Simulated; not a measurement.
**WC: stress against strain**

WC (WC type, P-6m2, 10.526 Å³/atom at rest, c along z) under a strain ε along a direction in the basal plane (axis x), the other axes held. PBE in a plane-wave DFT program (PAW, default set), 420 eV, 23×23×20 Γ-centred mesh, Fermi-Dirac smearing 0.10 eV; ions are relaxed within the symmetry of each cell. Stress is positive for a compressed cell.

Here s stands for strain and y for stress xx.

```
strain (%)  stress xx (GPa)
----------  ---------------
-1.50                 11.08
-1.00                  7.25
-0.50                  3.57
0.00                   0.00
0.50                  -3.44
1.00                  -6.74
1.50                  -9.93
3.00                      ?
```

Taking a straight line for y over the 7 complete rows: Means: s 0, y 0.256. About the means, the sum of products is -49.010 and the sum of squares of s is 7.0000; the slope is their ratio. Least squares gives y = 0.256 - 7.0014·s. Residuals (row less fit): 0.322, -0.007, -0.187, -0.256, -0.195, 0.005, 0.316; standard error 0.262 (degrees of freedom: 5). The slope gives the elastic constant C11 = 700 ± 10 GPa.

Problem. Predict the withheld y at s = 3.00 from the fit, and compare with the calculation.

Solution. y = 0.256 - 7.0014 × 3.0 = -20.748 GPa. The calculation gives -18.83 GPa, 1.918 GPa above the prediction (6.4 % of the range of y in the table). The row lies outside the fitted rows, so this is an extrapolation. From the scatter of the fitted rows alone, a prediction at this place has a standard error of 0.408 GPa, so the miss is 4.7 times that.

One order more, fitted to all 13 runs of the series, follows each within 0.05, so the miss is the next term of a smooth law. In a metal these values are sensitive to mesh and smearing; energies are taken to zero smearing, stresses follow the free energy. Rows are the converged runs of the series near zero and its far end; series whose fitted rows scatter by over a few per cent of the range, as at a crossing or softening among them, aren't shown in this form. Most that stay on the fit to the last digits aren't either.
